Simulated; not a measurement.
Base system: Bi₂Te₃ in the Bi2Te3 type structure (space group R-3m, No. 166; a = 4.387 Å, c = 30.290 Å (hexagonal axes)).

(Cell as relaxed with PBE-D3(BJ).)

Levels (PAW, earlier PAW set): PBE-D3(BJ) (420 eV, without spin-orbit coupling); r2SCAN+rVV10 (500 eV, no spin-orbit coupling).

Each level relaxes its own structure.

| base | PBE-D3(BJ) | r2SCAN+rVV10 |
|---|---|---|
| volume per atom | 33.66 Å³ | 35.01 Å³ |
| lattice parameter a | 4.387 Å | 4.396 Å |
| band gap | 0.27 eV | 0.68 eV |

Now apply this change: every Bi is replaced by Al, then cell and atoms are relaxed.

```tsv
quantity	PBE-D3(BJ)	r2SCAN+rVV10
shortest interatomic distance	2.690 Å	?
c/a ratio	7.118	?
band gap	zero	?
```

**Question.** Predict the r2SCAN+rVV10 column.

**Answer.** 
- shortest interatomic distance, r2SCAN+rVV10: 2.685 Å
- c/a ratio, r2SCAN+rVV10: 7.400
- band gap, r2SCAN+rVV10: zero

PBE-D3(BJ)'s shortest interatomic distance lies 0.005 Å above r2SCAN+rVV10's (0.2 %); PBE-D3(BJ)'s c/a ratio lies 0.2814 below r2SCAN+rVV10's; the two agree on the band gap. Neither level is exact; r2SCAN+rVV10 is the comparison here, not a measurement.

With Bi and Te present, leaving out spin-orbit coupling can change the band edges. Stability against distortions was not tested. As relaxed here, Al2Te3 is a hypothetical phase, not in the database extracts checked. The final runs are not spin-polarised. The zero or small gap of Al2Te3 and Bi2Te3 can change with the level of theory.
